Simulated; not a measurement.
Step 5 of the relaxation of H interstitial in rock-salt LiF, charge +1: positions (Å) and forces (eV/Å). Level of theory: PBE, PAW (plane waves to 420 eV). 2×2×2 shifted k-points, no spin polarisation. The relaxation began from host sites, with small random moves. Other starts of this defect can end lower.

```
65
Lattice="8.1365 0.0000 0.0000 0.0000 8.1365 0.0000 0.0000 0.0000 8.1365" Properties=species:S:1:pos:R:3:forces:R:3 pbc="T T T"
Li     0.0184     0.0026    -0.0575    0.0016   -0.0152   -0.0570
Li    -0.1052     2.2536     1.8030    0.0447    0.1298   -0.1119
Li     2.1629    -0.0419     1.9957   -0.0006    0.0721    0.0616
Li     2.0564     2.0396    -0.0186    0.0370    0.0160    0.0699
F      0.0988     0.1822     2.2211    0.3081    0.2566    0.3019
F     -0.0026     2.0460    -0.0333   -0.0124   -0.0260    0.0499
F      2.0290     0.0041     0.0137   -0.0210   -0.0030    0.0081
F      2.0046     2.0308     2.0349    0.1374    0.0912   -0.0735
Li    -0.1230    -0.2435     4.3003    0.0480   -0.1038    0.1162
Li     0.0184     2.0254     6.1850    0.0012    0.0261    0.0304
Li     2.0558    -0.0059     6.1308    0.0305   -0.0035   -0.0991
Li     2.1812     2.0856     4.1135   -0.0052   -0.0778   -0.0559
F     -0.0042    -0.0135     6.1383   -0.0140    0.0276   -0.0327
F      0.1111     1.8322     3.8710    0.3793   -0.4101   -0.3802
F      1.9940     0.0156     4.0648    0.1625   -0.1276    0.0703
F      2.0280     2.0289     6.0870   -0.0184    0.0127    0.0180
Li     0.0072     4.1237    -0.0362    0.0138   -0.0045   -0.0298
Li     0.0207     6.0552     2.0446   -0.0062   -0.0769   -0.0210
Li     2.0537     4.0899     2.0232    0.0377   -0.0697    0.0058
Li     2.0517     6.0986    -0.0007    0.0246    0.0028   -0.0037
F      0.0012     4.1063     2.0314   -0.0266   -0.0683   -0.0176
F      0.0103     6.1342     0.0308   -0.0054    0.0011    0.0176
F      2.0290     4.0710    -0.0028   -0.0124    0.0186   -0.0086
F      2.0296     6.1117     2.0445   -0.0230    0.0362   -0.0230
Li     0.0209     4.1468     4.0593   -0.0087    0.0281    0.0179
Li     0.0110     6.0508     6.1428    0.0025   -0.0044    0.0460
Li     2.0515     4.0773     6.1049    0.0195   -0.0191    0.0054
Li     2.0548     6.0872     4.0762    0.0521    0.0684    0.0047
F      0.0102     4.0305     6.0723    0.0004    0.0252   -0.0184
F     -0.0061     6.0632     4.0811    0.0020    0.0570   -0.0016
F      2.0288     4.0582     4.0604   -0.0251   -0.0188    0.0266
F      2.0308     6.1047     6.1037   -0.0277   -0.0333    0.0136
Li     4.0834    -0.0021    -0.0086   -0.0194   -0.0043   -0.0026
Li     4.0751     2.0507     2.0156   -0.0570    0.0214   -0.0227
Li     6.0303     0.0131     2.0441   -0.0277   -0.0055    0.0072
Li     6.0775     2.0406    -0.0308   -0.0410    0.0128   -0.0012
F      4.0824     0.0099     2.0393    0.0133   -0.0257    0.0000
F      4.0754     2.0340    -0.0021    0.0186   -0.0032   -0.0342
F      6.1356     0.0145     0.0323    0.0225   -0.0030    0.0135
F      6.1102     2.0453     2.0277    0.0391    0.0026   -0.0162
Li     4.0823    -0.0158     4.0863   -0.0781   -0.0272    0.0220
Li     4.0856     2.0368     6.1195   -0.0240    0.0023   -0.0045
Li     6.0766    -0.0080     6.1419   -0.0411   -0.0032   -0.0081
Li     6.0093     2.0239     4.0556   -0.0025    0.0065    0.0107
F      4.0692     0.0020     6.1060    0.0442    0.0055    0.0371
F      4.0857     2.0282     4.0623   -0.0040    0.0153    0.0087
F      6.1056    -0.0137     4.0817    0.0393    0.0091    0.0037
F      6.1383     2.0221     6.0680    0.0164   -0.0143    0.0016
Li     4.0719     4.0755    -0.0071   -0.0023    0.0080   -0.0002
Li     4.0842     6.0922     2.0332   -0.0186   -0.0031   -0.0029
Li     6.0797     4.1031     2.0224   -0.0370   -0.0026    0.0111
Li     6.1080     6.1087     0.0077   -0.0274   -0.0024   -0.0031
F      4.0731     4.0745     2.0372    0.0317    0.0148   -0.0026
F      4.0783     6.1085     0.0093    0.0097    0.0108    0.0005
F      6.1183     4.0729    -0.0021    0.0252   -0.0019    0.0053
F      6.1371     6.1365     2.0509    0.0169    0.0054   -0.0085
Li     4.0838     4.0846     4.0651   -0.0208    0.0003    0.0128
Li     4.0744     6.0934     6.1151   -0.0126    0.0036   -0.0049
Li     6.1040     4.0636     6.1006   -0.0094   -0.0117   -0.0056
Li     6.0718     6.0620     4.0810   -0.0444    0.0085   -0.0087
F      4.0751     4.0598     6.0942    0.0238    0.0033    0.0003
F      4.0678     6.0982     4.0686    0.0487   -0.0175   -0.0035
F      6.1405     4.0292     4.0564    0.0073    0.0167    0.0001
F      6.1187     6.1000     6.1066    0.0143   -0.0146   -0.0037
H      0.4580     1.0248     3.0880   -1.0016    0.1868    0.0692
```

The cell's energy here lies 0.25 eV above the relaxed end, reached after 8 steps.
